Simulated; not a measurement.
Consider this model of molten silicon oxynitride (Si54O48N40). The frame is taken from the liquid, at a set temperature of 3300 K (mean kinetic temperature of the stretch 3249 K), run with the CHGNet potential and a short-range wall. O and N atoms were pushed apart under 1.9 Å during the dynamics, to hinder bonds among them. The volume is set by the preparation, not predicted. It is a model cell: composition and starting density were chosen by hand, and all elements were melted together. Levels lie close to the Fermi energy in this frame, and no moments were tried. The stretch lasted under a few ps.

```
N20O24Si27
1.0
   11.97343     0.00000     0.00000
    0.00000    11.97343     0.00000
    0.00000     0.00000    11.97343
Si O N
54 48 40
Direct
  0.71297   0.32525   0.59684
  0.58480   0.84556   0.78170
  0.93850   0.30813   0.85282
  0.01594   0.05123   0.25764
  0.68511   0.07609   0.83413
  0.53496   0.65299   0.34302
  0.33976   0.28246   0.70805
  0.83427   0.50460   0.90173
  0.84646   0.72580   0.50078
  0.20153   0.56482   0.40848
  0.56452   0.90627   0.02527
  0.53185   0.31084   0.43922
  0.55923   0.28081   0.80316
  0.46878   0.54043   0.54751
  0.35177   0.83739   0.95407
  0.88528   0.65328   0.07561
  0.09068   0.36878   0.51431
  0.82797   0.30554   0.02631
  0.53247   0.01069   0.64051
  0.10624   0.49185   0.23419
  0.30923   0.14008   0.56346
  0.38676   0.53526   0.17516
  0.62105   0.26852   0.20752
  0.78876   0.60795   0.27788
  0.03698   0.45330   0.04085
  0.74832   0.04055   0.23354
  0.61767   0.68553   0.88972
  0.29873   0.36519   0.08477
  0.00563   0.83222   0.93441
  0.06175   0.57794   0.58934
  0.38795   0.11394   0.33179
  0.41469   0.64057   0.76934
  0.20606   0.77465   0.56569
  0.06299   0.09215   0.53738
  0.97131   0.32045   0.23803
  0.40245   0.87926   0.66838
  0.87095   0.44917   0.43793
  0.25087   0.15566   0.94719
  0.43664   0.12657   0.09845
  0.87704   0.06010   0.90401
  0.90696   0.16030   0.68340
  0.66870   0.48197   0.08916
  0.51434   0.48158   0.95150
  0.99436   0.75999   0.69022
  0.62163   0.77529   0.51629
  0.39054   0.78691   0.15999
  0.60302   0.85740   0.27271
  0.06762   0.60654   0.81485
  0.15812   0.19334   0.37811
  0.61665   0.00836   0.43944
  0.98401   0.69615   0.32484
  0.17678   0.91674   0.35844
  0.11664   0.87569   0.15503
  0.24180   0.51032   0.81405
  0.49430   0.55470   0.68818
  0.12302   0.53663   0.71555
  0.49144   0.40595   0.51767
  0.40997   0.24986   0.39262
  0.46404   0.24316   0.71274
  0.36220   0.41221   0.18960
  0.87857   0.75866   0.97855
  0.04210   0.84959   0.28670
  0.50826   0.53292   0.25728
  0.74285   0.03726   0.36774
  0.59146   0.35308   0.31830
  0.89407   0.36788   0.33272
  0.20542   0.44415   0.46048
  0.00607   0.27080   0.72846
  0.50799   0.35815   0.88539
  0.35821   0.44981   0.97577
  0.27300   0.17818   0.80500
  0.70111   0.32561   0.08855
  0.33719   0.26948   0.57625
  0.23151   0.88718   0.47435
  0.04228   0.35180   0.92534
  0.75682   0.36123   0.44915
  0.70098   0.51529   0.21140
  0.32566   0.10676   0.19968
  0.53465   0.47740   0.08259
  0.89530   0.00211   0.21076
  0.06747   0.63155   0.24787
  0.98660   0.95942   0.91614
  0.93851   0.07474   0.56741
  0.71697   0.16502   0.17782
  0.29094   0.64443   0.79494
  0.90706   0.86018   0.62621
  0.00296   0.58332   0.03780
  0.66613   0.68935   0.35577
  0.12922   0.00354   0.19732
  0.14566   0.53451   0.91035
  0.19352   0.08843   0.60048
  0.73150   0.68029   0.55791
  0.25027   0.55224   0.29020
  0.87168   0.79650   0.38702
  0.12807   0.80312   0.67291
  0.50762   0.03792   0.00929
  0.51963   0.22732   0.15136
  0.82093   0.24197   0.61660
  0.35308   0.77551   0.58390
  0.33508   0.56838   0.49757
  0.64073   0.36888   0.71756
  0.32515   0.64468   0.12288
  0.16434   0.02495   0.97932
  0.29627   0.41205   0.73683
  0.47538   0.77017   0.26640
  0.94554   0.65233   0.60936
  0.59823   0.84202   0.63394
  0.60165   0.23238   0.54612
  0.48064   0.61282   0.88392
  0.55213   0.00404   0.81329
  0.90817   0.19135   0.98495
  0.03944   0.18702   0.26219
  0.62633   0.10187   0.56759
  0.26622   0.08721   0.42293
  0.61215   0.87285   0.42670
  0.92090   0.53019   0.79620
  0.08350   0.38799   0.31653
  0.25614   0.85016   0.20636
  0.52107   0.05100   0.32283
  0.81574   0.36255   0.89903
  0.07871   0.04353   0.40096
  0.38452   0.00942   0.62963
  0.10255   0.80906   0.04056
  0.28481   0.01539   0.00032
  0.98227   0.45916   0.53370
  0.66375   0.92706   0.15621
  0.05330   0.74059   0.82237
  0.66781   0.82020   0.90414
  0.42478   0.81364   0.79126
  0.15826   0.43125   0.11556
  0.80484   0.52916   0.07177
  0.95026   0.37059   0.10013
  0.09162   0.22784   0.50704
  0.86662   0.69542   0.21241
  0.53348   0.64992   0.47135
  0.68176   0.54719   0.90770
  0.34101   0.22862   0.02765
  0.88836   0.58028   0.39441
  0.13205   0.66688   0.47264
  0.82591   0.10675   0.75981
  0.65347   0.21144   0.87291
  0.44913   0.81471   0.04497
```

The numbers are results of PBE, scalar-relativistic without spin-orbit coupling (plane waves to 420 eV, PAW), not measurements. Sampling: the zone centre alone; Fermi-Dirac width 0.1 eV; no spin polarisation. One k-point is coarse where levels lie close to the Fermi energy, as here: forces can move by some tenths of an eV/Å on a denser mesh.

Task: What static pressure (without the ions' kinetic part) does the frame have on this sampling and cutoff?

Result: 1.13 GPa

Task: Predict the force on each atom.

Result: 
| atom | Fx | Fy | Fz |
|---|---|---|---|
| Si1 | -1.06 | -3.00 | 0.69 |
| Si2 | -0.56 | 1.20 | 0.60 |
| Si3 | 2.30 | -0.69 | 0.12 |
| Si4 | -1.74 | 0.49 | 1.97 |
| Si5 | 0.79 | 2.58 | 1.53 |
| Si6 | -1.78 | -2.17 | -7.51 |
| Si7 | -2.82 | 2.70 | 6.59 |
| Si8 | -3.05 | 1.27 | 0.11 |
| Si9 | 2.98 | -0.39 | 3.80 |
| Si10 | 6.76 | 0.14 | 3.39 |
| Si11 | 3.04 | 1.83 | 0.68 |
| Si12 | -1.16 | -4.08 | -1.85 |
| Si13 | 4.68 | -1.53 | -4.47 |
| Si14 | -3.47 | 1.54 | -0.99 |
| Si15 | -5.24 | 0.93 | -4.07 |
| Si16 | -0.06 | -0.13 | -1.49 |
| Si17 | 0.66 | -0.08 | -3.91 |
| Si18 | 1.97 | -1.68 | 0.46 |
| Si19 | 2.47 | 2.96 | 2.38 |
| Si20 | 4.37 | 1.94 | -0.40 |
| Si21 | -0.95 | -5.25 | -3.27 |
| Si22 | 1.76 | 5.19 | 2.33 |
| Si23 | 6.11 | 0.81 | 2.25 |
| Si24 | -3.76 | -1.19 | 1.42 |
| Si25 | 3.68 | -1.96 | -5.07 |
| Si26 | 2.00 | -0.76 | -1.83 |
| Si27 | 0.53 | -5.08 | -1.24 |
| Si28 | -1.49 | 0.06 | -5.00 |
| Si29 | 0.50 | -5.49 | 3.32 |
| Si30 | -2.99 | -1.65 | -2.17 |
| Si31 | 0.51 | 0.92 | 0.26 |
| Si32 | 5.42 | 1.47 | -1.91 |
| Si33 | 2.42 | 1.54 | -3.05 |
| Si34 | 3.83 | -0.47 | -1.34 |
| Si35 | 4.62 | -1.29 | -0.41 |
| Si36 | -2.90 | -3.95 | -1.34 |
| Si37 | 0.28 | -2.96 | 0.48 |
| Si38 | 0.06 | -1.98 | -3.25 |
| Si39 | -2.92 | 1.75 | -0.22 |
| Si40 | -1.00 | 1.12 | 0.88 |
| Si41 | 4.13 | 5.27 | -7.46 |
| Si42 | 5.44 | 0.42 | -1.95 |
| Si43 | -3.84 | -0.53 | -6.76 |
| Si44 | -3.87 | 5.07 | -2.29 |
| Si45 | 0.78 | -8.15 | 1.14 |
| Si46 | -8.21 | -2.91 | 5.04 |
| Si47 | -1.92 | 0.28 | 0.79 |
| Si48 | -7.34 | -3.33 | 5.65 |
| Si49 | -2.55 | -1.70 | -2.07 |
| Si50 | 0.36 | 6.10 | -2.83 |
| Si51 | -4.74 | 4.09 | -0.82 |
| Si52 | -1.00 | 2.19 | -2.84 |
| Si53 | 3.23 | -2.65 | 0.53 |
| Si54 | 2.07 | -2.34 | 0.21 |
| O55 | -1.97 | 1.68 | -2.47 |
| O56 | 0.76 | 0.65 | -4.82 |
| O57 | 0.34 | 4.13 | 1.04 |
| O58 | 1.68 | -1.50 | -1.33 |
| O59 | 2.46 | -1.52 | 1.78 |
| O60 | -0.21 | -4.91 | 1.52 |
| O61 | 1.50 | -0.30 | 0.83 |
| O62 | 2.14 | -1.90 | 0.73 |
| O63 | -2.89 | 4.89 | 2.46 |
| O64 | -1.36 | -0.31 | 0.85 |
| O65 | 1.09 | -2.72 | -1.73 |
| O66 | -2.32 | -0.37 | -0.80 |
| O67 | -3.76 | -4.97 | 4.41 |
| O68 | -3.05 | -2.69 | 1.20 |
| O69 | -1.99 | 6.10 | 4.78 |
| O70 | -1.01 | 0.50 | 1.88 |
| O71 | 0.23 | 1.09 | 0.54 |
| O72 | -1.59 | 3.61 | 1.27 |
| O73 | -2.27 | -1.46 | -1.57 |
| O74 | -1.20 | -3.27 | 1.86 |
| O75 | 1.81 | 2.33 | 0.59 |
| O76 | -0.39 | 3.35 | 5.37 |
| O77 | 0.42 | 1.97 | 7.10 |
| O78 | 4.21 | 0.06 | 1.09 |
| O79 | -0.01 | -0.04 | 0.46 |
| O80 | -2.07 | 1.41 | 0.22 |
| O81 | 1.93 | -2.94 | -0.70 |
| O82 | -3.28 | 3.62 | -1.90 |
| O83 | -0.82 | 0.84 | 3.43 |
| O84 | 0.41 | -1.34 | 2.46 |
| O85 | -5.09 | -1.92 | -0.08 |
| O86 | 1.20 | -3.03 | 1.15 |
| O87 | -0.32 | 1.15 | 0.78 |
| O88 | 4.27 | -0.07 | -5.23 |
| O89 | -1.30 | 1.43 | -0.27 |
| O90 | 0.75 | 1.08 | -1.63 |
| O91 | -4.25 | -1.80 | 2.84 |
| O92 | -0.77 | 2.78 | -0.93 |
| O93 | -0.29 | -0.18 | -2.57 |
| O94 | 1.45 | -1.44 | 2.05 |
| O95 | 2.62 | 0.42 | -4.14 |
| O96 | -0.60 | 0.02 | 2.77 |
| O97 | -5.87 | -2.73 | -3.08 |
| O98 | -1.08 | 2.61 | -1.01 |
| O99 | -1.79 | 0.53 | 1.90 |
| O100 | 1.56 | 0.99 | 0.63 |
| O101 | 2.11 | -0.28 | -2.95 |
| O102 | 2.95 | 1.11 | 0.37 |
| N103 | 5.75 | 2.29 | 0.75 |
| N104 | -0.08 | -0.27 | 0.51 |
| N105 | 4.20 | 0.29 | 1.45 |
| N106 | 0.63 | 1.50 | -0.16 |
| N107 | -2.30 | 3.45 | 3.44 |
| N108 | 0.57 | -1.24 | -1.12 |
| N109 | 2.96 | -0.05 | 4.74 |
| N110 | 2.52 | -2.24 | -4.82 |
| N111 | -0.60 | -2.67 | -2.46 |
| N112 | -0.57 | 3.65 | -0.17 |
| N113 | -1.39 | -0.39 | -1.73 |
| N114 | 4.68 | 2.55 | -2.34 |
| N115 | 0.27 | 0.65 | -3.57 |
| N116 | 2.78 | 1.44 | 1.64 |
| N117 | -0.41 | -1.04 | 0.92 |
| N118 | 0.99 | -0.38 | 1.66 |
| N119 | -0.17 | -0.73 | 2.21 |
| N120 | -0.18 | 1.04 | -0.67 |
| N121 | -0.25 | -2.72 | -1.68 |
| N122 | 1.62 | 2.06 | -0.91 |
| N123 | -2.09 | -0.03 | -2.36 |
| N124 | -3.66 | -0.72 | -2.13 |
| N125 | 2.56 | -1.38 | 1.23 |
| N126 | -0.87 | -0.90 | 1.55 |
| N127 | -2.65 | 1.99 | 2.12 |
| N128 | -3.04 | 1.02 | 1.48 |
| N129 | 1.67 | -1.11 | 0.74 |
| N130 | 1.35 | -0.09 | -1.78 |
| N131 | 2.24 | 1.53 | -5.00 |
| N132 | -5.08 | -3.95 | 5.15 |
| N133 | 0.19 | 4.22 | -1.35 |
| N134 | 2.17 | 0.93 | -1.81 |
| N135 | -1.65 | -0.45 | 8.57 |
| N136 | -1.85 | 1.23 | 0.58 |
| N137 | -0.39 | 1.55 | 1.45 |
| N138 | -2.85 | 2.86 | -1.75 |
| N139 | -1.01 | 1.08 | 2.93 |
| N140 | -4.14 | -6.08 | 8.91 |
| N141 | 0.30 | -3.98 | -0.46 |
| N142 | 6.09 | 2.03 | -1.71 |
(forces in eV/Å)
